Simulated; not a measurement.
The parent structure is CdS in the wurtzite structure (space group P6_3mc, No. 186; a = 4.1235 Å, c = 6.7111 Å).

One thing is altered: Si takes the place of S on all its sites; the structure is relaxed again.

Levels (PAW): PBEsol (420 eV, no spin-orbit coupling); r2SCAN (500 eV, without spin-orbit coupling).

The geometry is relaxed with PBEsol.

```
Quantity           Value
---------------  -------
PBEsol pressure  0.0 GPa
```

With r2SCAN at the same geometry, the pressure goes from zero to 1.6 GPa.

Single points use the geometry relaxed with PBEsol. Their cutoffs differ, which shifts pressures a little. Whether these cells are dynamically stable was not tested. As relaxed here, CdSi is a hypothetical phase, not in the database extracts checked. All final runs are without spin polarisation. CdSi (to P6_3/mmc) changed shape or symmetry markedly on relaxing and may have left the parent's structure type.
